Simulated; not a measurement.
The parent structure is AgCl in the rock salt structure (space group Fm-3m, No. 225; a = 5.611 Å). Axes: x, y, z lie along the cube axes.

Computed with DFT with PBE, PAW potentials and a 420 eV plane-wave cutoff, without spin-orbit coupling.

Base values:

```
Property               Result
-------------  --------------
Electron mass  0.27 mₑ (at Γ)
```

Now apply this change: uniaxial strain ε_zz = +2.50 %, all other strain components held at zero, atoms relaxed at fixed cell.

Problem. How does this affect the energy relative to the base?

Solution. The energy grows by 2.0 meV/atom.

Problem. What happens to the electron mass?

Solution. The electron mass goes from 0.27 mₑ (at Γ) to 0.28 mₑ along z, 0.27 mₑ across (at Γ).

The levels and masses belong to the bands next to the band gap. Effective masses come from finite differences of ±0.01 Å⁻¹. Stability against distortions was not tested.
